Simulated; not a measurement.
A geometry from early in the relaxation of the (100) surface of germanium (2x1 monohydride; a constructed slab, bottom: dihydride, held).

```xyz
22
Lattice="8.1459 0.0000 0.0000 0.0000 4.0729 0.0000 0.0000 0.0000 31.5000" Properties=species:S:1:pos:R:3 pbc="T T T"
Ge     2.0365     0.0000    10.5506
Ge     6.1094     0.0000    10.5506
Ge     2.0365     2.0365    11.9906
Ge     6.1094     2.0365    11.9906
Ge    -0.0180     2.0365    13.4180
Ge     4.0910     2.0365    13.4180
Ge    -0.0294     0.0000    14.8511
Ge     4.1023     0.0000    14.8511
Ge     2.0365     0.0000    16.1963
Ge     6.1094     0.0000    16.3767
Ge     2.0365     2.0365    17.5574
Ge     6.1094     2.0365    17.8801
Ge     0.1479     2.0365    19.1896
Ge     3.9251     2.0365    19.1896
Ge     0.7677     0.0000    20.4584
Ge     3.3052     0.0000    20.4584
H      3.2426     0.0000     9.5455
H      0.8304     0.0000     9.5455
H      7.3155     0.0000     9.5455
H      4.9033     0.0000     9.5455
H      0.2740     0.0000    21.9395
H      3.7989     0.0000    21.9395
```

Set-up: 22 atoms, H6Ge16, 12.4 Å thick at the start with caps and adatoms (thin: gaps and levels are the slab's own); mesh 3x6x1; 0.025 eV smearing; dipole correction on; one frame; start symmetry kept, larger cells not searched; no spin, no spin-orbit, no U.

Which of the free atoms feel forces over three tenths of the largest with PBE, and what are they? Held atoms (counted from 1): 1, 2, 3, 4, 17, 18, 19, 20.



```csv
atom,Fx (eV/Å),Fy,Fz
Ge11,0.00,0.00,0.37
Ge13,-0.18,0.00,-0.17
Ge14,0.18,0.00,-0.17
Ge15,0.15,0.00,0.06
Ge16,-0.15,0.00,0.06
Ge10,0.00,0.00,0.13
Ge9,0.00,0.00,-0.11
```
